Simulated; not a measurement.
Base system: MgO in the rock salt structure (space group Fm-3m, No. 225; a = 4.214 Å). Axes: x, y, z lie along the cube axes.

One thing is altered: tensile biaxial strain of 4.14 % in the plane normal to [001], as in epitaxy on a mismatched substrate; the out-of-plane cell vector and the atoms relax.

Levels (PAW): PBEsol (420 eV, no spin-orbit coupling); PBEsol+SOC (420 eV, noncollinear with spin-orbit coupling).

The geometry is relaxed with PBEsol.

| Item | Result |
|---|---|
| PBEsol lowest conduction level above the VBM at special points | Γ 4.02 eV; N 7.32 eV; M 8.42 eV; X 9.09 eV |
| PBEsol electron mass | 0.35 mₑ out of plane, 0.31 mₑ in plane (at Γ) |

Q: What is the hole mass with PBEsol+SOC, and how does going from PBEsol to PBEsol+SOC change the lowest conduction level above the VBM at special points and the electron mass?

A: The hole mass is 2.0 mₑ out of plane, 0.62 mₑ in plane (at Γ); the lowest conduction level above the VBM at special points changes from Γ 4.02 eV; N 7.32 eV; M 8.42 eV; X 9.09 eV to Γ 4.00 eV; N 7.31 eV; M 8.41 eV; X 9.08 eV; the electron mass stays 0.35 mₑ out of plane, 0.31 mₑ in plane (at Γ).

Single points use the geometry relaxed with PBEsol. Differences between runs with and without spin-orbit coupling are approximate. The levels and masses belong to the bands next to the band gap. Effective masses come from finite differences of ±0.01 Å⁻¹. Whether these cells are dynamically stable was not tested. k-point labels follow each cell's own Brillouin zone.
